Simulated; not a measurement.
A periodic model of amorphous indium oxide (In₄₀O₆₀):

```xyz
100
Lattice="11.1457 0.5171 0.1957 0.5171 11.5154 0.0674 0.1957 0.0674 11.0816" Properties=species:S:1:pos:R:3 pbc="T T T"
In     1.1757    11.4455     3.8679
In     5.1964    11.7803    10.0622
In     4.4655     9.0773     2.1685
In     8.4857    10.8670     9.0279
In     0.8460     4.9048    10.6281
In    11.2842     6.7288     5.0424
In     9.4647    10.0200     4.1432
In    11.0373     8.6729    10.1736
In     6.0894     7.7712     7.9045
In     2.6641     5.7192     7.8790
In     0.5076     3.0960     2.5794
In     6.3248     9.6984     5.4415
In     3.2670     8.2879     9.9547
In     2.8876     2.4745     8.4427
In     2.1281    11.2702     9.9649
In     3.4380    10.6980     6.8898
In     7.5339     9.7142     1.2224
In     8.4300     3.9802     0.6677
In     8.9853     8.1181     7.0661
In     5.7055     4.5027     6.3327
In     0.8969     8.8952     6.7582
In     3.6603     3.2749     0.3179
In    10.4362    11.3870     0.9421
In     2.8183     5.9510     2.2397
In     3.7829     0.5707     3.2164
In     8.6337     1.6676     3.4420
In     6.8949     3.0185     9.0299
In     9.7414     6.6334     2.1080
In     5.4715     3.9457     3.1099
In    10.4560     2.2866     9.1072
In     6.3553     1.2582     1.1263
In     1.4497     8.6472     2.0500
In     6.0747     6.3761     0.1770
In     9.1627     4.4595     5.7961
In     2.6015     3.4815     4.9577
In     8.9585     1.3038     6.5582
In     8.9738     5.4817     8.7740
In     7.3019     6.9509     3.8135
In     5.4466     1.3661     6.4441
In     3.8763     7.3261     5.1883
O      1.1143     9.4818    11.1035
O      7.6527     5.9878     1.7357
O     11.1094    10.4733     2.8244
O      4.1056     0.5237     7.9418
O     10.4453     9.0870     8.2590
O      7.2991     2.8981     2.1819
O      4.7962     2.8765     5.0549
O      1.3208     1.0719     8.2114
O      3.8975    10.2261    10.5586
O     10.6252     1.8185     2.7069
O      7.5634     4.4796     7.4111
O     10.5573     6.9626    11.1834
O      4.5624     6.1868     6.8910
O      4.9988     7.1381     9.5753
O      9.3114     6.0349     4.2040
O      8.6051    11.6773     2.0243
O      0.5848     6.7069     2.6735
O      6.4491     5.1559     4.4811
O      2.0194     1.7364     3.8064
O      5.5554     8.2826     3.9111
O      1.8356     6.9736     6.1727
O      4.5340     2.2469     2.1325
O      7.8038    11.0172     4.9233
O      2.9499     7.8753     3.4271
O      8.5838     8.5608     2.7851
O      2.2888     9.5562     8.3554
O      5.9999     8.3478     0.8963
O      4.6585     8.9154     6.6105
O      8.0755     2.7254     5.1128
O      7.1115     1.2036     7.7001
O      4.8774    11.4587     5.2855
O      3.0337     7.6660     0.9242
O      7.9969     7.2982     8.8193
O      1.8505    10.3533     5.5857
O     10.4648     8.7310     5.5109
O     10.2682     4.5723     1.4966
O      7.3409     9.6833     7.6978
O      4.6900     5.0299     1.2799
O      5.5895     2.3049    10.5751
O      1.6993     6.8457     9.4019
O      0.6164     4.1502     4.4125
O      2.3305     3.8717     6.9507
O      5.0472     3.1348     7.8501
O     10.3389    11.8977     4.9501
O      3.0168     1.5473    10.4692
O     10.1925    11.8723     8.3874
O      9.4226     9.9710    10.9166
O      3.5953     5.1230     4.0083
O      5.7693    10.9559     2.1319
O      7.2750     7.7205     5.8848
O     11.1673     1.3335    10.9217
O     10.5246     4.4161     9.6906
O     10.0324     3.0208     7.1261
O      2.8630    10.5990     2.6216
O      2.7251     4.2866     9.6725
O      1.8994     4.1814     1.3119
O      7.1088    11.2317    10.6541
O      7.3594     4.9026    10.2508
O      8.5255     2.4101    10.3196
O     10.0085     6.1527     6.8994
```

All values below come from PBE, scalar-relativistic without spin-orbit coupling (plane waves to 420 eV, PAW).

Preparation: random packing, a CHGNet melt and quench, and a DFT relaxation. O atoms were pushed apart under 1.9 Å during the dynamics, to hinder bonds among them. The hot cell started wider than the set density and was brought back towards it in steps. It is the lowest in DFT energy of 4 quenches. It is a model cell: composition and starting density were chosen by hand, and all elements were melted together. No dispersion term was used. Its density started from a set value of 6.18 and ended at 6.50 g/cm³. The quench (nominally 180 K/ps over its main leg) was far faster than any real one, so the model tends to hold more defects than a real film. Values belong to this one cell and scatter from quench to quench. Volume and shape were free in the relaxation.

Neighbours within In-In 3.12 Å, In-O 2.60 Å, O-O 1.58 Å count as bonded. Two cations that share two anions don't count as bonded, nor two that share one unless they lie closer than In-In 3.04 Å.

Problem. Give the coordination numbers, mean bond lengths and angles.

Solution. 
```yaml
Mean coordination of In by anions: 5.50 (20 with 5, 20 with 6)
Mean coordination of O: 3.67 (1 with 2, 18 with 3, 41 with 4)
Mean In-O bond: 2.208 Å (spread 0.093 Å, 220 counted)
Bond angle at In: mean 104.8°, spread 28.6°
Bond angle at O: mean 109.7°, spread 18.0°
```

Problem. List the pairs of like atoms that count as bonded by the rules above.

Solution. There are none by these rules.
